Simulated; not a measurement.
Consider the energy of configuration A over configuration B. The value is E(A) − E(B).

Cell A: a slab of composition Si16 built on Si (diamond, Fd-3m) (100), with 13 atoms on that crystal's sites, 16 atoms, rectangular cell of 3.87 × 7.74 Å (29.9 Å²), symmetry Pm within 0.02 Å, 9.7 Å thick under 16 Å of vacuum, in-plane vectors held at the crystal's; planes from bottom to top: Si × 2 | Si2 × 6 | Si × 2; spin state with PBE: run without spin, k-point mesh 8×4×1.
```
Si
1.0
    3.86767     0.00000     0.00000
    0.00000     7.73533     0.00000
    0.00000     0.00000    25.77345
Si
16
Cartesian
  1.93383   2.45966   8.06575
  1.93383   4.67119   8.70718
  0.00000   2.13501   9.45855
  0.00000   5.78073   9.40100
  0.00000   0.06294  10.68416
  0.00000   3.94642  10.98885
  1.93383   0.02510  12.08443
  1.93383   4.03390  12.32395
  1.93383   1.97185  13.43605
  1.93383   5.95909  13.69209
  0.00000   1.90231  14.77603
  0.00000   5.97472  15.09627
  0.00000   0.22177  16.43234
  0.00000   3.85698  16.23474
  1.93383   0.62396  17.80040
  1.93383   2.78636  17.00580
```

Cell B: a slab of composition Si16 built on Si (diamond, Fd-3m) (100), with 12 atoms on that crystal's sites, 16 atoms, rectangular cell of 3.87 × 7.74 Å (29.9 Å²), symmetry P2/m within 0.02 Å, 9.1 Å thick under 16 Å of vacuum, in-plane vectors held at the crystal's; planes from bottom to top: Si2 × 8; spin state with PBE: run without spin, k-point mesh 8×4×1.
```xyz
16
Lattice="3.8677 0.0000 0.0000 0.0000 7.7353 0.0000 0.0000 0.0000 25.0683" Properties=species:S:1:pos:R:3 pbc="T T T"
Si     1.9338     2.6784     8.0644
Si     1.9338     4.9773     8.0048
Si     0.0000     2.0192     9.1759
Si     0.0000     5.7080     9.0604
Si     0.0000    -0.0440    10.3519
Si     0.0000     3.9136    10.6199
Si     1.9338    -0.0530    11.7502
Si     1.9338     3.9206    11.9581
Si     1.9338     1.8809    13.1103
Si     1.9338     5.8545    13.3181
Si     0.0000     1.8879    14.4484
Si     0.0000     5.8455    14.7165
Si     0.0000     0.0935    16.0079
Si     0.0000     3.7823    15.8925
Si     1.9338     0.8242    17.0635
Si     1.9338     3.1231    17.0040
```

Plane-wave PAW calculations with the program, its PAW set soft_1, cutoff 420 eV, 500 eV for r2SCAN. The structures are at rest with PBE, within the held lattices; other levels are single points on them. HSE06 runs on coarser k-point meshes, mended by the PBE difference between the two meshes. Neutral cells; Fermi-Dirac smearing of at most 0.05 eV in the solids, energies taken to zero width. The lattices are those relaxed with PBE or held as stated, so at other levels the solids can be strained, which adds to the spread. A dispersion term (D3(BJ), or D4 for r2SCAN) was computed beside these levels and is taken off wherever the name lacks it. Space groups of crystals are read within 0.01 Å. Static lattices, no vibrational contributions. Cells are points where the forces nearly vanish, not always minima, mostly with their start's symmetry. Values are for these cell sizes. Cell A has symmetry Pm within 0.02 Å and got no random move, so less symmetric positions, which may lie lower, weren't tried. Cell B has symmetry P2/m within 0.02 Å and got no random move. Its surface dimers lie almost flat, near the saddle between their two tilted forms, so it isn't a minimum. Spin wasn't tried, though flat dimers can hold opposite spins on their two atoms, which could lower B.

Question: What value does r2SCAN give?

Answer: -0.28 eV for A less B, so A lies lower.

Question: List the value at the remaining levels and say how far they part.

Answer: 
```
Functional  value (eV)  less r2SCAN
----------  ----------  -----------
PBE              -0.36        -0.08
HSE06            -0.50        -0.22
```

The levels shown span 0.22 eV, from HSE06 (-0.50) to r2SCAN (-0.28). The difference is mainly that between buckled dimers (A) and almost flat ones without spin (B), on both faces of the slab.
